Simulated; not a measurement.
The starting structures come from a database of crystals and need not be the phases stable at ambient conditions.

 Where the default PAW files enter, the runs use the earlier of the program's two default sets.

Consider the following.

```
MgTe
1.0
    4.20360     0.00000     0.00000
   -2.10180     3.64043     0.00000
    2.10180     1.21348     3.43223
Mg Te
1 1
Direct
  0.00000   0.00000   0.00000
  0.00000   0.50000   0.50000
```

Space group of this cell: Fm-3m, rock salt. The cell is taken as given; by PBEsol its mean pressure is -1.0 GPa.

All values below come from PBEsol (plane waves, PAW).

The current runs along the normal of the first two printed vectors; no spin-orbit coupling. Scaled by the factor s: both lengths across the current (ions clamped). Meshes 10×10×10 and 12×12 across the current in all rows.

```csv
s,mean pressure (GPa),slowest mid-gap decay constant κ (1/Å)
0.98,1.1,?
1.00,-1.0,0.073
1.02,-2.6,0.059
```

**Question.** Take the slope of the slowest mid-gap decay constant κ against ln s from the two given rows, extrapolate to s = 0.98, and say what the run there gives.

**Answer.** Slope = (0.059 − 0.073) / ln 1.02 = -0.707 1/Å. The line gives 0.073 + (-0.707) × ln 0.98 = 0.087 1/Å. The run gives about 0.10 1/Å, above the line. The strain splits the valence top, which is threefold in the cubic cell without spin-orbit coupling. At s = 0.98 the band that decays slowest at the zone centre lies below the other two, so mid-gap is further from it and κ is larger.
